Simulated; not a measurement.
# Effect of pressure 5 GPa on SnS

The reference is SnS in the rock salt structure (space group Fm-3m, No. 225; a = 5.744 Å).

Perturbation: cell and atoms relaxed at a pressure of 5 GPa.

The values are results of PBEsol (PAW, without spin-orbit coupling), not measurements. Γ-centred 10×10×10 mesh, Fermi–Dirac width 0.05 eV.

```csv
quantity,base,changed,shift
volume per atom,23.69 Å³,22.06 Å³,-1.63 Å³
lattice parameter a,10.854 bohr,10.599 bohr,-0.255 bohr
shortest interatomic distance,5.427 bohr,5.300 bohr,-0.127 bohr
enthalpy H = E + PV relative to the base's energy,–,+0.71 eV/atom,–
```

Final structure:

```xyz
2
Lattice="0.0000 2.8045 2.8045 2.8045 0.0000 2.8045 2.8045 2.8045 0.0000" Properties=species:S:1:pos:R:3 pbc="T T T"
Sn     2.8045     2.8045     2.8045
S      0.0000     0.0000     0.0000
```

Load acts through the strain it causes; cell and atoms are relaxed under it. Stability against distortions was not tested. Competing high-pressure phases were not computed. SnS is normally orthorhombic (Pnma), not rock salt. The small gap of the rock salt phase can change with the level of theory.
